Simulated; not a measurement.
A periodic model of liquid or glassy (it is in mid-quench) Si24O49Ca: The frame is taken from the quench, at a set temperature of 2537 K (mean kinetic temperature of the ramp that ends there 2692 K), run with the CHGNet potential and a short-range wall. O atoms were pushed apart under 1.9 Å during the dynamics, to hinder bonds among them. The volume is set by the preparation, not predicted. It is a model cell: composition and starting density were chosen by hand, and all elements were melted together. The stretch lasted under a few ps.

```yaml
crystal:
  lattice:
    - [10.37421, 0.00000, 0.00000]
    - [0.00000, 10.37421, 0.00000]
    - [0.00000, 0.00000, 10.37421]
  atoms:
    - { symbol: Si, position: [0.39539, 0.71839, 0.67593] }
    - { symbol: Si, position: [0.02739, 0.00270, 0.22717] }
    - { symbol: Si, position: [0.49408, 0.68418, 0.27774] }
    - { symbol: Si, position: [0.31408, 0.32654, 0.11818] }
    - { symbol: Si, position: [0.62570, 0.52218, 0.72906] }
    - { symbol: Si, position: [0.89208, 0.14879, 0.83726] }
    - { symbol: Si, position: [0.10560, 0.05626, 0.72986] }
    - { symbol: Si, position: [0.77386, 0.87763, 0.90265] }
    - { symbol: Si, position: [0.55221, 0.47997, 0.05301] }
    - { symbol: Si, position: [0.41219, 0.41353, 0.40012] }
    - { symbol: Si, position: [0.98532, 0.68830, 0.42298] }
    - { symbol: Si, position: [0.19049, 0.77986, 0.58083] }
    - { symbol: Si, position: [0.46407, 0.91134, 0.90689] }
    - { symbol: Si, position: [0.80163, 0.11654, 0.40359] }
    - { symbol: Si, position: [0.03446, 0.26213, 0.07484] }
    - { symbol: Si, position: [0.34090, 0.23226, 0.63751] }
    - { symbol: Si, position: [0.82341, 0.71472, 0.64329] }
    - { symbol: Si, position: [0.92289, 0.49461, 0.23361] }
    - { symbol: Si, position: [0.67127, 0.34322, 0.26905] }
    - { symbol: Si, position: [0.33280, 0.92264, 0.23916] }
    - { symbol: Si, position: [0.65293, 0.21640, 0.67661] }
    - { symbol: Si, position: [0.74958, 0.84401, 0.39434] }
    - { symbol: Si, position: [0.97030, 0.75013, 0.06613] }
    - { symbol: Si, position: [0.32467, 0.13788, 0.93351] }
    - { symbol: O, position: [0.58182, 0.55994, 0.90901] }
    - { symbol: O, position: [0.98530, 0.52167, 0.38158] }
    - { symbol: O, position: [0.31740, 0.25991, 0.81454] }
    - { symbol: O, position: [0.78028, 0.22341, 0.27779] }
    - { symbol: O, position: [0.13422, 0.75800, 0.43006] }
    - { symbol: O, position: [0.33650, 0.79876, 0.54645] }
    - { symbol: O, position: [0.75210, 0.58385, 0.69605] }
    - { symbol: O, position: [0.17110, 0.07625, 0.89761] }
    - { symbol: O, position: [0.12997, 0.74263, 0.01704] }
    - { symbol: O, position: [0.95915, 0.08156, 0.34947] }
    - { symbol: O, position: [0.39295, 0.87617, 0.03886] }
    - { symbol: O, position: [0.45508, 0.98845, 0.31240] }
    - { symbol: O, position: [0.31560, 0.36654, 0.53310] }
    - { symbol: O, position: [0.23582, 0.66495, 0.69988] }
    - { symbol: O, position: [0.17191, 0.93398, 0.22589] }
    - { symbol: O, position: [0.89112, 0.99300, 0.88995] }
    - { symbol: O, position: [0.74123, 0.79277, 0.54477] }
    - { symbol: O, position: [0.15966, 0.32994, 0.06309] }
    - { symbol: O, position: [0.65034, 0.73948, 0.31324] }
    - { symbol: O, position: [0.33092, 0.16869, 0.10084] }
    - { symbol: O, position: [0.61048, 0.35815, 0.10923] }
    - { symbol: O, position: [0.73313, 0.18701, 0.80649] }
    - { symbol: O, position: [0.95218, 0.65111, 0.58285] }
    - { symbol: O, position: [0.49438, 0.59312, 0.68063] }
    - { symbol: O, position: [0.20920, 0.13828, 0.63714] }
    - { symbol: O, position: [0.61972, 0.89465, 0.92598] }
    - { symbol: O, position: [0.38193, 0.43057, 0.02369] }
    - { symbol: O, position: [0.51469, 0.61528, 0.13912] }
    - { symbol: O, position: [0.96339, 0.86387, 0.16437] }
    - { symbol: O, position: [0.32558, 0.40408, 0.26244] }
    - { symbol: O, position: [0.93101, 0.23674, 0.94721] }
    - { symbol: O, position: [0.04758, 0.10411, 0.10815] }
    - { symbol: O, position: [0.67553, 0.37920, 0.69409] }
    - { symbol: O, position: [0.90383, 0.79951, 0.35454] }
    - { symbol: O, position: [0.82518, 0.76687, 0.99913] }
    - { symbol: O, position: [0.76924, 0.48783, 0.28442] }
    - { symbol: O, position: [0.72445, 0.99159, 0.35346] }
    - { symbol: O, position: [0.94058, 0.60904, 0.12524] }
    - { symbol: O, position: [0.84123, 0.81021, 0.77208] }
    - { symbol: O, position: [0.72790, 0.13211, 0.55028] }
    - { symbol: O, position: [0.45233, 0.57168, 0.38072] }
    - { symbol: O, position: [0.43226, 0.79993, 0.78909] }
    - { symbol: O, position: [0.94683, 0.35613, 0.16655] }
    - { symbol: O, position: [0.51049, 0.18944, 0.63048] }
    - { symbol: O, position: [0.45151, 0.07035, 0.86114] }
    - { symbol: O, position: [0.54328, 0.33811, 0.35288] }
    - { symbol: O, position: [0.99044, 0.17826, 0.70671] }
    - { symbol: O, position: [0.37496, 0.77138, 0.26804] }
    - { symbol: O, position: [0.14077, 0.88832, 0.70032] }
    - { symbol: Ca, position: [0.29736, 0.65115, 0.04662] }
```

Calculation: PBE, scalar-relativistic without spin-orbit coupling (plane waves to 420 eV, PAW). Sampling: the zone centre alone; Fermi-Dirac width 0.1 eV; no spin polarisation.

Task: What static pressure (without the ions' kinetic part) does the frame have on this sampling and cutoff?

Result: -4.73 GPa

Task: Which atoms bear the largest forces, and how large is the r.m.s. force component?

Result: Si9 (8.73 eV/Å along [-0.46, 0.69, -0.56]), Si15 (8.72 eV/Å along [-0.85, -0.53, -0.06]), O66 (7.15 eV/Å along [0.25, 0.67, 0.70]), O42 (7.06 eV/Å along [0.88, 0.47, -0.03]), Si1 (6.38 eV/Å along [-0.62, -0.64, -0.45]), Si5 (6.07 eV/Å along [-0.66, -0.20, 0.72]), Si3 (5.67 eV/Å along [0.92, -0.16, 0.36]), O55 (5.58 eV/Å along [0.42, 0.64, 0.65]). The r.m.s. component is 2.20 eV/Å.
